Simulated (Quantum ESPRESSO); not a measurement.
Output of a Quantum ESPRESSO run (abridged):

```
     Message from routine setup:
     using ibrav=0 with symmetry is DISCOURAGED, use correct ibrav instead
     G-vector sticks info
     --------------------
     sticks:   dense  smooth     PW     G-vecs:    dense   smooth      PW
     Sum        1917    1541    437                63317    45385    7123

     bravais-lattice index     =            0
     lattice parameter (alat)  =      10.9889  a.u.
     unit-cell volume          =    1326.9916 (a.u.)^3
     number of atoms/cell      =            8
     number of atomic types    =            1
     number of electrons       =        40.00
     number of Kohn-Sham states=           24
     kinetic-energy cutoff     =      40.0000  Ry
     charge density cutoff     =     200.0000  Ry
     scf convergence threshold =      1.0E-08
     mixing beta               =       0.4000
     number of iterations used =            8  plain     mixing
     Exchange-correlation= SLA  PW   PBE  PBE
                           (   1   4   3   4   0   0   0)

     crystal axes: (cart. coord. in units of alat)
               a(1) = (   1.000000   0.000000   0.000000 )
               a(2) = (   0.000000   1.000000   0.000000 )
               a(3) = (   0.000000   0.000000   1.000000 )

     reciprocal axes: (cart. coord. in units 2 pi/alat)
               b(1) = (  1.000000  0.000000  0.000000 )
               b(2) = (  0.000000  1.000000  0.000000 )
               b(3) = (  0.000000  0.000000  1.000000 )

     ./n_pbe_v1.2.uspp.F.UPF
     Pseudo is Ultrasoft + core correction, Zval =  5.0
     Using radial grid of  729 points,  4 beta functions with:
     Q(r) pseudized with  8 coefficients,  rinner =    0.900   0.900   0.900

     atomic species   valence    mass     pseudopotential
     N                 5.00    14.00700     N ( 1.00)

     12 Sym. Ops. (no inversion) found ( 9 have fractional translation)

   Cartesian axes

     site n.     atom                  positions (alat units)
         1        N      tau(   1) = (   0.0639000   0.0639000   0.0639000  )
         2        N      tau(   2) = (   0.4361000   0.9361000   0.5639000  )
         3        N      tau(   3) = (   0.5639000   0.4361000   0.9361000  )
         4        N      tau(   4) = (   0.9361000   0.5639000   0.4361000  )
         5        N      tau(   5) = (   0.9541400   0.9541400   0.9541400  )
         6        N      tau(   6) = (   0.5458600   0.0458600   0.4541400  )
         7        N      tau(   7) = (   0.4541400   0.5458600   0.0458600  )
         8        N      tau(   8) = (   0.0458600   0.4541400   0.5458600  )

     number of k points=    24  Fermi-Dirac smearing, width (Ry)=  0.0015
                       cart. coord. in units 2pi/alat
        k(    1) = (   0.0000000   0.0000000   0.0000000), wk =   0.0092593
        k(    2) = (   0.0000000   0.0000000   0.1666667), wk =   0.0555556
        k(    3) = (   0.0000000   0.0000000   0.3333333), wk =   0.0555556
   [... 21 lines left out ...]

     Dense  grid:    63317 G-vectors     FFT dimensions: (  50,  50,  50)

     Smooth grid:    45385 G-vectors     FFT dimensions: (  48,  48,  48)

     Initial potential from superposition of free atoms

     starting charge      39.9999, renormalised to      40.0000

     Self-consistent Calculation

     iteration #  1     ecut=    40.00 Ry     beta= 0.40
     Davidson diagonalization with overlap
     ethr =  1.00E-02,  avg # of iterations =  2.0

     total energy              =    -161.12783857 Ry
     estimated scf accuracy    <       0.55593900 Ry

     iteration #  2     ecut=    40.00 Ry     beta= 0.40
     Davidson diagonalization with overlap
     ethr =  1.39E-03,  avg # of iterations =  2.0

     total energy              =    -161.10946892 Ry
     estimated scf accuracy    <       0.10193880 Ry

     iteration #  3     ecut=    40.00 Ry     beta= 0.40
     Davidson diagonalization with overlap
     ethr =  2.55E-04,  avg # of iterations =  2.0

     total energy              =    -161.12156172 Ry
     estimated scf accuracy    <       0.00730061 Ry

   [... 5 blocks of this kind left out ...]

     iteration #  9     ecut=    40.00 Ry     beta= 0.40
     Davidson diagonalization with overlap
     ethr =  1.87E-10,  avg # of iterations =  4.1

     total energy              =    -161.12241308 Ry
     estimated scf accuracy    <       0.00000001 Ry

     iteration # 10     ecut=    40.00 Ry     beta= 0.40
     Davidson diagonalization with overlap
     ethr =  2.52E-11,  avg # of iterations =  2.9

     End of self-consistent calculation

          k = 0.0000 0.0000 0.0000 (  5695 PWs)   bands (ev):

   -24.2025 -24.1623 -24.1623 -24.1623  -9.4855  -9.4855  -9.4855  -9.3555
    -7.6422  -7.6422  -7.6422  -7.4826  -7.4826  -7.3479  -7.3479  -7.3479
    -6.7147  -5.9838  -5.9838  -5.9838   1.4562   1.4563   1.4565   2.1864

          k = 0.0000 0.0000 0.1667 (  5634 PWs)   bands (ev):

   -24.1997 -24.1653 -24.1622 -24.1619  -9.4885  -9.4840  -9.4719  -9.3634
    -7.6513  -7.6363  -7.6328  -7.4958  -7.4759  -7.3994  -7.3653  -7.3566
    -6.6236  -6.0142  -5.9792  -5.9781   1.4920   1.4992   1.5392   2.1656

   [... 22 blocks of this kind left out ...]

     the Fermi energy is    -4.3108 ev

!    total energy              =    -161.12241310 Ry
     estimated scf accuracy    <          4.1E-11 Ry
     smearing contrib. (-TS)   =       0.00000000 Ry
     internal energy E=F+TS    =    -161.12241310 Ry

     The total energy is F=E-TS. E is the sum of the following terms:
     one-electron contribution =    -126.42842443 Ry
     hartree contribution      =      72.82133547 Ry
     xc contribution           =     -41.61042850 Ry
     ewald contribution        =     -65.90489563 Ry

     convergence has been achieved in  10 iterations

     Forces acting on atoms (cartesian axes, Ry/au):

     atom    1 type  1   force =     0.00682044    0.00682044    0.00682044
     atom    2 type  1   force =    -0.00682044   -0.00682044    0.00682044
     atom    3 type  1   force =     0.00682044   -0.00682044   -0.00682044
     atom    4 type  1   force =    -0.00682044    0.00682044   -0.00682044
     atom    5 type  1   force =    -0.00719640   -0.00719640   -0.00719640
     atom    6 type  1   force =     0.00719640    0.00719640   -0.00719640
     atom    7 type  1   force =    -0.00719640    0.00719640    0.00719640
     atom    8 type  1   force =     0.00719640   -0.00719640    0.00719640

     Total force =     0.034346     Total SCF correction =     0.000009

          total   stress  (Ry/bohr**3)                   (kbar)     P=        5.82
   0.00003959   0.00000000   0.00000000            5.82        0.00        0.00
   0.00000000   0.00003959   0.00000000            0.00        5.82        0.00
   0.00000000   0.00000000   0.00003959            0.00        0.00        5.82

   JOB DONE.
```

Question: What input produced this log?

Answer: Other spellings and defaults could give the same log, and not every line can be read from it. The input that was run (DFT, PBE, plane waves, GBRV 1.5 ultrasoft (PBE) pseudopotentials):

```fortran
&control
    calculation = 'scf',
    prefix = 'N2',
    outdir = './out',
    pseudo_dir = './',
    tprnfor = .true.,
    tstress = .true.,
/
&system
    ibrav = 0,
    nat = 8,
    ntyp = 1,
    ecutwfc = 40,
    ecutrho = 200,
    occupations = 'smearing',
    smearing = 'fermi-dirac',
    degauss = 0.00147,
/
&electrons
    conv_thr = 1e-8,
    mixing_beta = 0.4,
/
ATOMIC_SPECIES
N     14.0070  n_pbe_v1.2.uspp.F.UPF
ATOMIC_POSITIONS crystal
N     0.06390000    0.06390000    0.06390000
N     0.43610000    0.93610000    0.56390000
N     0.56390000    0.43610000    0.93610000
N     0.93610000    0.56390000    0.43610000
N     0.95414000    0.95414000    0.95414000
N     0.54586000    0.04586000    0.45414000
N     0.45414000    0.54586000    0.04586000
N     0.04586000    0.45414000    0.54586000
K_POINTS automatic
6 6 6  0 0 0
CELL_PARAMETERS angstrom
   5.81510000     0.00000000     0.00000000
   0.00000000     5.81510000     0.00000000
   0.00000000     0.00000000     5.81510000
```

The starting cell comes from a database of computed structures (which also holds hypothetical and non-ambient phases and stackings), without a prior relaxation at this level.
